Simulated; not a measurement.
Unnamed-code run on KNbO₃ (P4mm, 5 atoms in the cell): self-consistent single point.

Level of theory: LDA (PW92), default PAW files made with PBE (plane waves; the unnamed code).

The change in words: lattice scaled by 0.97; basis.ecutwfc: 420 eV → 250 eV. Reference geometry:
```xyz
5
Lattice="3.9797 0.0000 0.0000 0.0000 3.9797 0.0000 0.0000 0.0000 4.0762" Properties=species:S:1:pos:R:3 pbc="T T T"
K      1.9898     1.9898     2.0379
Nb     0.0000     0.0000     0.0608
O      1.9898     0.0000     3.9708
O      0.0000     1.9898     3.9708
O      0.0000     0.0000     1.9225
```

Reference input (self-consistent single point, DFT, LDA (PW92), plane waves, default PAW files made with PBE): basis.ecutwfc = 420 eV; kpoints.mp_grid.grid = 4 4 4; hamiltonian.xc = lda; hamiltonian.pseudopotentials = {kind: paw} (the program's default PAW files); scf.occupations.method = fixed. This run's input differs from it in these lines:

Unnamed-code input:
```diff
@@ -2,5 +2,5 @@
   lattice:
-    - [3.979662, 0.000000, 0.000000]
-    - [0.000000, 3.979662, 0.000000]
-    - [0.000000, 0.000000, 4.076175]
+    - [3.860272, 0.000000, 0.000000]
+    - [0.000000, 3.860272, 0.000000]
+    - [0.000000, 0.000000, 3.953890]
   atoms:
@@ -12,3 +12,3 @@
 basis:
-  ecutwfc: 420.0
+  ecutwfc: 250.0
 kpoints:
```

Log, with long lists cut:

```
SCF iter   1: F=—  HF=-7604.426885 eV  |F-HF|=—  |Δ(HF+E_count)|=         —  Δρ=6.85e-2  dr2=1.38e0  ethr=1.77e-3  ⟨swp⟩=4.4  Hψ=1887  notcnv=0  defer=41
all-band conjugate gradients solve this SCF's bands
preconditioner: auto → Resta (q_TF=auto, 2.558 Å⁻¹)
SCF iter   2: F=—  HF=-7604.041312 eV  |F-HF|=—  |Δ(HF+E_count)|=   3.86e-1  Δρ=2.02e-2  dr2=1.66e-1  ethr=1.77e-3  ⟨swp⟩=2.0  Hψ=916  notcnv=0  defer=38
   [... lines left out ...]
SCF iter   5: F=—  HF=-7604.003918 eV  |F-HF|=—  |Δ(HF+E_count)|=   7.18e-5  Δρ=7.17e-4  dr2=2.55e-4  ethr=9.21e-7  ⟨swp⟩=2.0  Hψ=822  notcnv=0  defer=51
SCF iter   6: F=—  HF=-7604.003862 eV  |F-HF|=—  |Δ(HF+E_count)|=   5.61e-5  Δρ=1.22e-4  dr2=1.03e-5  ethr=6.37e-7  ⟨swp⟩=2.0  Hψ=665  notcnv=0  defer=19
SCF iter   7: F=—  HF=-7604.003861 eV  |F-HF|=—  |Δ(HF+E_count)|=   6.31e-7  Δρ=3.30e-5  dr2=6.76e-7  ethr=2.57e-8  ⟨swp⟩=2.0  Hψ=742  notcnv=0  defer=19
SCF iter   8: F=-7604.003861 eV  HF=-7604.003861 eV  |F-HF|=4.88e-9  |Δ(HF+E_count)|=   4.23e-8  Δρ=5.00e-6  dr2=1.33e-8  ethr=2.50e-10  ⟨swp⟩=9.6  Hψ=2036  notcnv=0
SCF 1 converged in 8 iterations: F = -7604.003861 eV  dr2 = 1.33e-8
Free energy (F): -7604.003861 eV
Internal energy: -7604.003861 eV  (E = F + TS)
E sigma→0 (E₀):  -7604.003861 eV
Fermi energy:    9.223624 eV
--- Forces (eV/Å), atoms counted from 1 ---
  atom   1  K      0.00000000     0.00000000    -0.09008132
  atom   2  Nb     0.00000000     0.00000000    -1.19193016
  atom   3  O      0.00000000     0.00000000    -0.19681073
  atom   4  O     -0.00000000     0.00000000    -0.19681073
  atom   5  O      0.00000000     0.00000000     1.67564663
--- Stress (GPa, compression-positive) ---
       10.819552       0.000000      -0.000000
        0.000000      10.819552       0.000000
       -0.000000       0.000000      13.125423
  P = ⅓ Tr σ = 11.5882 GPa (115.882 kbar)
  The stress holds the Pulay correction. Without it, at fixed plane waves, as pw.x and ABINIT print it: P = -63.1778 GPa
```

The run converged in 8 iterations. Against the reference run the free energy rises by 1.25 eV/atom, the pressure goes from -6.08 to 11.59 GPa, the largest force goes from 0.164 to 1.676 eV/Å and the gap on the mesh goes from 1.524 to 1.788 eV.

The starting cell comes from a database of computed structures (which also holds hypothetical and non-ambient phases and stackings), without a prior relaxation at this level. Its lattice was rescaled by a random factor within 2.5 % of one. For this run, on top of that: lattice scaled by 0.97. Forces in this run exceed 1 eV/Å. The unnamed code's pressure includes its estimate of the finite-basis (Pulay) stress. Without the estimate this run gives -63.18 GPa. The cutoff lies below the one recommended for these files, so the changes in energy, pressure, forces and gap mix the effect of compression with the error of too small a basis, and can't be put down to the compression alone.
